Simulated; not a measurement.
Al interstitial started as a split pair with Si in 3C silicon carbide (start: split with Si; 64-site cell, 2×2×2 shifted sampling). Calculation: PBE, PAW (plane waves to 420 eV). Total energies of the localised charge states, counted from that of charge +3, and their image corrections (point charge with alignment); the host's valence-band maximum lies at 9.291 eV on the cells' energy zero and its gap is 1.37 eV.

| charge | moment (μB) | E − E(first) (eV) | correction (eV) |
|---|---|---|---|
| +3 | not spin-polarised | 0.000 | 2.372 |
| +2 | 1.0 | 11.544 | 1.233 |

Problem. Derive the (+3/+2) transition level above the valence-band maximum and say whether it is sure to lie in the gap.

Solution. A level is the Fermi energy at which two charges have equal formation energy: ε(q/q′) = [E(q′) + corr(q′) − E(q) − corr(q)] / (q − q′) − E_VBM.
ε(+3/+2) = [(11.544 + 1.233) − (0.000 + 2.372)] / 1 − 9.291 = 1.11 eV
The (+3/+2) level at 1.11 eV lies nominally inside the gap of 1.37 eV. Corrections reach 2.37 eV, so it may be off by several tenths of an eV, enough to move it into the conduction band: whether the defect has a level in the gap at all stays open. Charges with a result: +3, +2, +1, 0. Others weren't obtained, and one of them could lie lower, also by skipping a charge. At charge +1 the carrier sat in host band states, shallow at most. At charge 0 the carrier sat in host band states, shallow at most. The geometries come from one start. Flagged in the runs: a strain field that reaches the edge of the cell.
